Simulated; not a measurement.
InSb: biaxial strain +1.04 %, plane normal [111], relaxed out of plane

Base system: InSb in the zinc blende structure (space group F-43m, No. 216; a = 6.6346 Å). Axes: x, y, z lie along the cube axes.

Now apply this change: tensile biaxial strain of 1.04 % in the plane normal to [111], as in epitaxy on a mismatched substrate; the out-of-plane cell vector and the atoms relax.

All numbers come from PBE, without spin-orbit coupling. Settings: 12×12×12 k-points, 0.05 eV Fermi–Dirac smearing.

The volume per atom rises by 0.55 Å³ to 37.06 Å³ and the space group changes from F-43m (No. 216) to R3m (No. 160). The shortest interatomic distance rises by 0.3 pm to 287.6 pm and the energy increases by 1.9 meV/atom. The band gap stays zero and the valley order (the lowest conduction-band minima on the path, energy above the VBM, named in the base's zone) comes out as Γ 0.03 eV; L along [111] 0.25 eV; L along [1-1-1] 0.40 eV; a point along [001], about 0.8 Å⁻¹ from Γ 1.26 eV. The out-of-plane strain amounts to -0.56 % (rough) and the mean in-plane stress (compression positive) amounts to -0.8 GPa (rough).

Final structure (turned so that z lies along the plane normal):

```xyz
2
Lattice="4.7402 0.0000 0.0000 2.3701 4.1051 0.0000 2.3701 -1.3684 3.8089" Properties=species:S:1:pos:R:3 pbc="T T T"
Sb     4.7402     2.7367     0.9428
In     0.0000     0.0000     0.0094
```

Without a gap, meshes like the base's 12×12×12 leave anisotropic stresses uncertain by several tenths of a GPa, and small strain energies with them. Spin-orbit coupling, missing from the scalar runs, can matter with Sb. Whether these cells are dynamically stable was not tested. The final runs are not spin-polarised. Gaps under 0.05 eV, about the width of the smearing, are given as zero. A zero or small gap of InSb can be the functional's error rather than a property of the material.
